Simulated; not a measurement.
## A computed series for Pb: response to strain

Start from Pb in the fcc (Cu type) structure (space group Fm-3m, No. 225; relaxed with 0.1 eV smearing).

```yaml
crystal:
  lattice:
    - [0.00000, 2.52000, 2.52000]
    - [2.52000, 0.00000, 2.52000]
    - [2.52000, 2.52000, 0.00000]
  atoms:
    - { symbol: Pb, position: [0.00000, 0.00000, 0.00000] }
```

Cartesian axes are those of the cell as printed.

Strains are applied to the cell and any free atomic positions relax.

Calculations: PBE, spin-orbit coupling left out.

Notes on the quantities. energy relative to the base: free energy F; pressure: mean of the normal stresses, compression positive.

| change | energy relative to the base | shortest interatomic distance | pressure |
|---|---|---|---|
| base | 0 meV/atom | 3.564 Å | 0.0 GPa |
| tensor shear ε_xy = +0.86 % | +0.5 meV/atom | 3.533 Å | 0.0 GPa |
| tensor shear ε_xy = +0.29 % | +0.1 meV/atom | 3.553 Å | 0.0 GPa |
| tensor shear ε_xy = +1.71 % | ? | ? | 0.0 GPa |
| tensor shear ε_xy = +2.00 % | +2.6 meV/atom | 3.493 Å | 0.1 GPa |
| tensor shear ε_xy = +1.14 % | +0.8 meV/atom | 3.523 Å | 0.0 GPa |
| tensor shear ε_xy = +0.57 % | +0.2 meV/atom | 3.544 Å | 0.0 GPa |
| tensor shear ε_xy = +1.43 % | +1.3 meV/atom | 3.513 Å | 0.0 GPa |

Question: Complete the table.

Answer: 
- tensor shear ε_xy = +1.71 %, energy relative to the base: +1.9 meV/atom
- tensor shear ε_xy = +1.71 %, shortest interatomic distance: 3.503 Å

Stability against distortions was not tested.
